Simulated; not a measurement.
The reference is Ir in the fcc (Cu type) structure (space group Fm-3m, No. 225; a = 3.871 Å; relaxed with 0.1 eV smearing). Axes: x, y, z lie along the cube axes.

Now apply this change: tensor shear ε_xz = −0.55 % (engineering shear γ = -0.0110); the atoms relax in the strained cell.

Levels (PAW, earlier PAW set): PBE (420 eV, no spin-orbit coupling); r2SCAN (500 eV, no SOC).

The geometry is relaxed with PBE.

| Quantity | Result |
|---|---|
| PBE pressure | 0.1 GPa |

Q: What does r2SCAN give at this geometry for the pressure?

A: The pressure decreases by 7.15 GPa to -7.1 GPa.

Single points use the geometry relaxed with PBE. Their cutoffs differ, which shifts pressures a little. No phonon test of stability was made. All final runs are without spin polarisation.
